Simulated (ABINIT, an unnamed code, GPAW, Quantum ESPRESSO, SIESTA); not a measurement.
## One structure in several programs: Cl (P1, 4 atoms in the cell)

Self-consistent single point.

```
Cl
1.0
    2.24000    -3.12000     0.00000
    2.24000     3.12000     0.00000
    0.00000     0.00000     8.26000
Cl
4
Direct
  0.87731   0.88016   0.89943
  0.62048   0.61789   0.39772
  0.38146   0.37820   0.60284
  0.12075   0.12376   0.10000
```

Shared settings, as the unnamed code writes them: kpoints.mp_grid.grid = 3 3 2; scf.occupations.method = fermi_dirac; scf.occupations.width = 0.02 eV. Potentials and cutoffs stand in the table.

| code | model | pressure (GPa) | largest force (eV/Å) | gap on the mesh (eV) | cutoff |
|---|---|---|---|---|---|
| Quantum ESPRESSO | PBE, PseudoDojo standard norm-conserving (PBE) pseudopotentials | 1.36 | 0.601 | 2.539 | 60 Ry |
| ABINIT | PBE, norm-conserving pseudopotentials (PseudoDojo nc-sr-05 PBE standard) | 1.35 | 0.601 | 2.539 | 29 Ha |
| GPAW | PBE, GPAW PAW datasets PBE (gpaw-data 1.0.1) | 1.37 | 0.701 | 2.558 | 550 eV |
| SIESTA | GGA PBE, numerical atomic orbitals TZP, PseudoDojo PBE standard norm-conserving potentials (rewritten from UPF to PSML) | 0.78 | 1.318 | 2.558 | grid 300 Ry |
| unnamed code | PBE, PAW files | 1.42 | 0.619 | 2.558 | default |

Size of the force on each atom (eV/Å): Sizes of forces hide their directions.

```
code                Cl1    Cl2    Cl3    Cl4
----------------  -----  -----  -----  -----
Quantum ESPRESSO  0.599  0.195  0.192  0.601
ABINIT            0.599  0.195  0.192  0.601
GPAW              0.698  0.283  0.281  0.701
SIESTA            1.316  0.871  0.869  1.318
unnamed           0.617  0.210  0.207  0.619
```

Gaps are read on the mesh.

The spread over the programs that give each value: pressure within 0.64 GPa; largest force within 0.717 eV/Å; gap on the mesh within 0.019 eV.

SIESTA uses small atom-centred bases, whose incompleteness enters pressures, forces and empty levels differently from a plane-wave cutoff. The unnamed code's pressure is given at a fixed set of plane waves, as the other plane-wave codes print theirs. In the force vectors, GPAW (by 0.091) and SIESTA (by 0.709) lie more than 0.08 eV/Å from the median of the plane-wave programs.

On the base mesh (7 7 3) the same programs gave: the unnamed code pressure 1.45 GPa, gap on the mesh 2.560 eV; Quantum ESPRESSO pressure 1.39 GPa, gap on the mesh 2.539 eV; ABINIT pressure 1.38 GPa, gap on the mesh 2.539 eV; GPAW pressure 1.39 GPa, gap on the mesh 2.558 eV; SIESTA pressure 0.81 GPa, gap on the mesh 2.558 eV.

The starting cell has typed, rounded lattice constants, without a prior relaxation at this level. Its atoms were displaced at random from the sites of space group no. 64.

Left out of this page: CP2K (on another mesh).

Keys are those of the unnamed code.
